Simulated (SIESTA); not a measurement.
**Input and output of a self-consistent single point for CoPdO₂ (R-3m, 4 atoms in the cell) (SIESTA)**

Method of the run: SIESTA with GGA PBE, numerical atomic orbitals DZP, PseudoDojo PBE standard norm-conserving potentials (rewritten from UPF to PSML).

The input file:

```
# files in the folder: Co.psml Pd.psml O.psml (PseudoDojo PBE standard)
SystemName  CoPdO2
SystemLabel CoPdO2

NumberOfAtoms                4
NumberOfSpecies              3
%block ChemicalSpeciesLabel
  1 27 Co
  2 46 Pd
  3 8 O
%endblock ChemicalSpeciesLabel
LatticeConstant              1.0 Ang
%block LatticeVectors
     1.402197000    0.809559000    5.835040000
    -1.402197000    0.809559000    5.835040000
     0.000000000   -1.619118000    5.835040000
%endblock LatticeVectors
AtomicCoordinatesFormat      Fractional
%block AtomicCoordinatesAndAtomicSpecies
     0.500000000    0.500000000    0.500000000  1
     0.000000000    0.000000000    0.000000000  2
     0.887526000    0.887526000    0.887526000  3
     0.112474000    0.112474000    0.112474000  3
%endblock AtomicCoordinatesAndAtomicSpecies

XC.functional                GGA
XC.authors                   PBE
PAO.BasisSize                DZP
PAO.EnergyShift              0.005 Ry
MeshCutoff                   350 Ry
%block kgrid.MonkhorstPack
    9   0   0  0.0
    0   9   0  0.0
    0   0   9  0.0
%endblock kgrid.MonkhorstPack
OccupationFunction           MP
OccupationMPOrder            0
ElectronicTemperature        1578.21 K
Spin                         polarized
%block DM.InitSpin
  1 +3.00
  2 +0.00
  3 +0.00
  4 +0.00
%endblock DM.InitSpin

MaxSCFIterations             150
SCF.Mixer.Method             Pulay
SCF.Mixer.Weight             0.1
SCF.Mixer.History            8
SCF.DM.Tolerance             1.0E-04
Diag.ParallelOverK           true
WriteForces                  true
Charge.Mulliken              end
```

The program printed (abridged):

```
reinit: Reading from file input.fdf

reinit: System Name: CoPdO2
reinit: System Label: CoPdO2

NOTE on units for spin output:
{S} is the spin magnetic moment, in units of the Bohr magneton,
assuming a g-factor for the electron spin of exactly 2.
The spin magnetic moment is then numerically equal to the charge inbalance,
in units of electrons, between the spin-up and -down channels.

coor:   Atomic-coordinates input format  =     Fractional

siesta: Atomic coordinates (Bohr) and species
siesta:      0.00000   0.00000  16.53994  1        1
siesta:      0.00000   0.00000   0.00000  2        2
siesta:      0.00000   0.00000  29.35926  3        3
siesta:      0.00000   0.00000   3.72063  3        4

siesta: System type = bulk

initatomlists: Number of atoms, orbitals, and projectors:      4    64    62

siesta: ******************** Simulation parameters ****************************
redata: Spin configuration                          = collinear
redata: Time-Reversal Symmetry                      = T
redata: Number of Atomic Species                    =        3
redata: Mesh Cutoff                                 =   350.0000 Ry
redata: Net charge of the system                    =     0.0000 |e|
redata: Min. number of SCF Iter                     =        0
redata: Max. number of SCF Iter                     =      150
redata: SCF convergence failure will abort job
redata: SCF mix quantity                            = Hamiltonian
redata: Mix DM or H after convergence               =   F
redata: Recompute H after scf cycle                 =   F
redata: Mix DM in first SCF step                    =   T
redata: No kicks to SCF
redata: DM Mixing Weight for Kicks                  =     0.5000
redata: Require Harris convergence for SCF          =   F
redata: Harris energy tolerance for SCF             =     0.000100 eV
redata: Require DM convergence for SCF              =   T
   [... lines left out ...]
diag: Used triangular part                          = Lower
diag: Absolute tolerance                            =  0.100E-15
diag: Orthogonalization factor                      =  0.100E-05
diag: Memory factor                                 =  1.0000

superc: Internal auxiliary supercell:     9 x     9 x     9  =     729
superc: Number of atoms, orbitals, and projectors:   2916  46656  45198

                        Single-point calculation

superc: Internal auxiliary supercell:     9 x     9 x     9  =     729
superc: Number of atoms, orbitals, and projectors:   2916  46656  45198

outcell: Unit cell vectors (Ang):
        1.402197    0.809559    5.835040
       -1.402197    0.809559    5.835040
        0.000000   -1.619118    5.835040

outcell: Cell vector modules (Ang)   :    6.055513    6.055513    6.055513
outcell: Cell angles (23,13,12) (deg):     26.7775     26.7775     26.7775
outcell: Cell volume (Ang**3)        :     39.7423
new_DM -- step:     1
Initializing Density Matrix...

Attempting to read DM from file... Failed...
DM filled with atomic data (user-defined):

InitMesh: MESH = 72 x 72 x 72 = 373248
InitMesh: Mesh cutoff (required, used) =   350.000   420.803 Ry

stepf: Methfessel-Paxton step function
       Using Hermite-Gauss polynomials of order  0
        iscf     Eharris(eV)        E_KS(eV)     FreeEng(eV)     dDmax    Ef(eV) dHmax(eV)
   scf:    1    -8587.086191    -8700.584216    -8700.633265  0.760190 -2.840105 45.324881
     spin moment: {S} , |S| = {        0.0        0.0    3.36329 }     3.36329
   scf:    2    -8634.926023    -8723.521244    -8723.566739  0.645884 -5.272527 24.429509
     spin moment: {S} , |S| = {        0.0        0.0    1.30259 }     1.30259
   scf:    3    -8717.889255    -8741.775219    -8741.826393  0.353242 -4.580937 14.982738
     spin moment: {S} , |S| = {        0.0        0.0    2.32723 }     2.32723
   scf:    4    -8730.871260    -8744.060983    -8744.101369  0.295977 -5.571151 12.237997
     spin moment: {S} , |S| = {        0.0        0.0    0.98526 }     0.98526
   scf:    5    -8745.062946    -8747.180739    -8747.221671  0.105404 -5.047878  3.691536
     spin moment: {S} , |S| = {        0.0        0.0    1.33819 }     1.33819
   scf:    6    -8747.542882    -8747.366118    -8747.403576  0.037400 -5.113136  3.001867
   [... lines left out ...]
   scf:   16    -8748.077242    -8748.077067    -8748.086719  0.001706 -5.165758  0.019652
     spin moment: {S} , |S| = {        0.0        0.0    0.01086 }     0.01086
   scf:   17    -8748.077027    -8748.077058    -8748.086697  0.000709 -5.165662  0.046838
     spin moment: {S} , |S| = {        0.0        0.0    0.00994 }     0.00994
   scf:   18    -8748.077168    -8748.077120    -8748.086797  0.001716 -5.165531  0.003993
     spin moment: {S} , |S| = {        0.0        0.0    0.00357 }     0.00357
   scf:   19    -8748.077119    -8748.077119    -8748.086798  0.000087 -5.165486  0.003311
     spin moment: {S} , |S| = {        0.0        0.0    0.00325 }     0.00325
   scf:   20    -8748.077125    -8748.077121    -8748.086805  0.000706 -5.165323  0.001042
     spin moment: {S} , |S| = {        0.0        0.0    0.00079 }     0.00079
   scf:   21    -8748.077120    -8748.077121    -8748.086805  0.000018 -5.165332  0.000626
     spin moment: {S} , |S| = {        0.0        0.0    0.00074 }     0.00074
SCF Convergence by DM+H criterion
max |DM_out - DM_in|         :     0.0000177683
max |H_out - H_in|      (eV) :     0.0006255415
SCF cycle converged after 21 iterations

Using DM_out to compute the final energy and forces

siesta: E_KS(eV) =            -8748.0771

siesta: E_KS - E_eggbox =     -8748.0771

siesta: Atomic forces (eV/Ang):
     1    0.000000    0.000000   -0.000000
     2    0.000000    0.000000   -0.000000
     3    0.000000   -0.000002    0.032754
     4    0.000000    0.000002   -0.032754
   Tot    0.000000    0.000000   -0.000000
   Max    0.032754
   Res    0.013372    sqrt( Sum f_i^2 / 3N )
   Max    0.032754    constrained

Stress tensor Voigt[x,y,z,yz,xz,xy] (kbar):     -141.90     -141.90     -234.55        0.00        0.00        0.00
(Free)E + p*V (eV/cell)    -8743.8009
Target enthalpy (eV/cell)    -8748.0868

siesta: Program's energy decomposition (eV):
siesta: Ebs     =     -1447.635961
siesta: Eions   =     11377.923441
siesta: Ena     =      1114.159384
siesta: Ekin    =      3694.031973
siesta: Enl     =      -622.093923
siesta: Eso     =         0.000000
siesta: Edftu   =         0.000000
siesta: DEna    =         8.363559
siesta: DUscf   =         1.821351
siesta: DUext   =         0.000000
siesta: Ex      =     -1484.288238
siesta: Ec      =       -82.147785
siesta: Exc     =     -1566.436024
siesta: Eharris =     -8748.077120
siesta: Etot    =     -8748.077121
siesta: FreeEng =     -8748.086805

siesta: Stress tensor (static) (eV/Ang**3):
siesta:    -0.088567    0.000000    0.000000
siesta:     0.000000   -0.088566    0.000000
siesta:     0.000000    0.000000   -0.146395

siesta: Cell volume =         39.742266 Ang**3

siesta: Pressure (static):
siesta:                Solid            Molecule  Units
siesta:           0.00117456          0.00113396  Ry/Bohr**3
siesta:           0.10784271          0.10411549  eV/Ang**3
siesta:         172.78307732        166.81140886  kBar

mulliken: Atomic and Orbital Populations:

mulliken: Spin DOWN

Species: Co
Atom  Qatom  Qorb
               3s      4s      4s      3py     3pz     3px     4py     4pz
   [... lines left out ...]
               3dz2    3dxz    3dx2-y2
   1  7.990   0.977   0.104  -0.019   0.991   0.996   0.991   0.090   0.088
              0.090   0.817   0.626   1.008   0.626   0.817  -0.050  -0.033

             -0.049  -0.033  -0.050

Species: Pd
Atom  Qatom  Qorb
               4s      5s      5s      4py     4pz     4px     5py     5pz
               5px     4dxy    4dyz    4dz2    4dxz    4dx2-y2 4dxy    4dyz
               4dz2    4dxz    4dx2-y2
   2  8.882   0.968   0.029   0.147   0.982   0.984   0.982   0.145   0.099
              0.145   0.832   0.809   0.528   0.809   0.832   0.101   0.151

              0.090   0.151   0.101

Species: O
Atom  Qatom  Qorb
               2s      2s      2py     2pz     2px     2py     2pz     2px
               3Pdxy   3Pdyz   3Pdz2   3Pdxz   3Pdx2-y2
   3  3.314   0.928  -0.023   0.873   0.863   0.873  -0.076  -0.085  -0.076
              0.006   0.008   0.008   0.008   0.006
   4  3.314   0.928  -0.023   0.873   0.863   0.873  -0.076  -0.085  -0.076
              0.006   0.008   0.008   0.008   0.006

mulliken: Qtot =       23.500

Mulliken Atomic Populations:
Atom #   charge [q] valence [e]      Sz [e]  Species
     1     1.020088   15.979912    0.000149  Co
     2     0.235783   17.764217    0.000462  Pd
     3    -0.627936    6.627936    0.000062  O
     4    -0.627936    6.627936    0.000062  O
 Total    -0.000000                0.000736
```

The run converged in 21 iterations.

The starting cell comes from a database of computed structures (which also holds hypothetical and non-ambient phases and stackings), without a prior relaxation at this level. Its lattice was rescaled by a random factor within 2.5 % of one. The starting moments vanished: the run ended non-magnetic, which need not be the lowest state. Values carry the incompleteness of an atom-centred basis. With a pressure of about 17 GPa the cell is away from its equilibrium volume at this level.

Cost on one core of a shared machine: roughly 6 min.
